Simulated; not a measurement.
Consider PtS₂ in the CdI2 type structure (space group P-3m1, No. 164; a = 3.560 Å, c = 4.382 Å; layered; relaxed with 0.1 eV smearing). Axes: x lies along a and z along c of the hexagonal cell.

All numbers come from plane-wave PAW DFT at the PBEsol-D3(BJ) level (unnamed code 420 eV), without spin-orbit coupling. This level binds the layers far too tightly: c comes out much shorter than in real PtS₂, and the cell is metallic here, whereas the real crystal is a semiconductor. The values below belong to this collapsed cell.

Base values:

- Volume per atom = 16.03 Å³
- Pressure = 0.0 GPa

Now apply this change: compressive biaxial strain of 0.50 % in the plane normal to [001], as in epitaxy on a mismatched substrate; the out-of-plane cell vector and the atoms relax.

Problem. What does the calculation give for the volume per atom after the change?

Solution. The volume per atom shrinks by 0.07 Å³ (16.03 Å³ → 15.96 Å³).

Problem. Estimate the effect on the pressure.

Solution. The pressure (mean of the normal stresses, compression positive) goes from zero to 1.0 GPa.

Whether these cells are dynamically stable was not tested. All final runs are without spin polarisation.
